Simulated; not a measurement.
Start from SrCl$_{2}$ in the fluorite structure (space group Fm-3m, No. 225).

```
CELL_PARAMETERS angstrom
      0.00000     3.52050     3.52050
      3.52050     0.00000     3.52050
      3.52050     3.52050     0.00000
ATOMIC_POSITIONS crystal
  Sr 0.00000 0.00000 0.00000
  Cl 0.25000 0.25000 0.25000
  Cl 0.75000 0.75000 0.75000
```

Cartesian axes are those of the cell as printed.

Level of theory: DFT with PBE, PAW potentials and a 420 eV plane-wave cutoff, spin-orbit coupling left out.

For the base:

- Electron mass: 0.38 mₑ (at Γ)

Now apply this change: tensile biaxial strain of 2.00 % in the plane normal to [001], as in epitaxy on a mismatched substrate; the out-of-plane cell vector and the atoms relax.

### Question
What happens to the out-of-plane strain and electron mass?

### Answer
The out-of-plane strain is -0.96 %; the electron mass changes from 0.38 mₑ (at Γ) to 0.43 mₑ out of plane, 0.37 mₑ in plane (at Γ).

The levels and masses belong to the bands next to the band gap. Masses are band curvatures over ±0.01 Å⁻¹ around the edge. Whether these cells are dynamically stable was not tested.
